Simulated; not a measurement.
Consider Al2Au (space group Fm-3m, No. 225; relaxed with 0.1 eV smearing).

```xyz
3
Lattice="0.0000 3.0305 3.0305 3.0305 0.0000 3.0305 3.0305 3.0305 0.0000" Properties=species:S:1:pos:R:3 pbc="T T T"
Al     1.5153     1.5153     1.5153
Al     4.5458     4.5458     4.5458
Au     0.0000     0.0000     0.0000
```

Cartesian axes are those of the cell as printed.

Calculations: PBE (plane waves to 420 eV, PAW, spin-orbit coupling left out).

For the base:

The pressure comes out as 0.0 GPa.

The change: compressive biaxial strain of 1.25 % in the plane normal to [111], as in epitaxy on a mismatched substrate; the out-of-plane cell vector and the atoms relax.

Q: Estimate the effect on the pressure.

A: The pressure (mean of the normal stresses, compression positive) goes from zero to 1.5 GPa.

Q: Predict the new energy relative to the base.

A: The energy increases by 3.3 meV/atom.

Q: Estimate the effect on the out-of-plane strain.

A: The out-of-plane strain is +1.10 %.

Whether these cells are dynamically stable was not tested.

The program is an electronic-structure code.
